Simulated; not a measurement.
## SnS (Cmcm, No. 63; start mp-559676; the high-temperature β phase; the room-temperature phase is Pnma): properties by level of theory

```csv
level (code),equilibrium volume per atom (Å³/atom),formation enthalpy (eV/atom)
LDA,22.37,-0.492
PBE,25.09,-0.461
PBEsol,23.04,-0.477
PBE-D3(BJ),23.35,-0.514
PBE-D4,23.34,-0.517
```

Caveats: the relaxation could not lower the start's symmetry, so the cell can be a saddle point above a distorted one (LDA, PBE, PBEsol, PBE-D3(BJ), PBE-D4). With PBE-D4, a distance in the relaxed geometry lies near a switch of the dispersion term, which can move the cell. The program's density-functional and Hartree–Fock values are scalar-relativistic unless marked +SOC, with PAW data made under PBE.

A start named mp-… is a Materials Project structure.

The program is a code for electronic structure.
